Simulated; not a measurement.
For ZrO2 (P4₂/nmc, No. 137; high-temperature phase), PBE-D3(BJ) (plane waves, PAW) gives:

```
Property                                 Value
------------------------------  --------------
equilibrium lattice constant a         3.601 Å
lattice parameter c                    5.222 Å
formation enthalpy              -3.458 eV/atom
```

What does r²SCAN-D4 (PAW) give for the same quantities?


- lattice constant a: 3.595 Å (decreases by 0.2 %)
- lattice parameter c: 5.212 Å (decreases by 0.2 %)
- formation enthalpy: -3.778 eV/atom (moves by -0.320 eV/atom)

Changes are worked out from the printed values.

Unless a cell is named, each level is at its own relaxed cell (PBE-D3(BJ) 11.29, r²SCAN-D4 11.22 Å³/atom).

The program's density-functional and Hartree–Fock values are scalar-relativistic unless marked +SOC, with PAW data made under PBE.
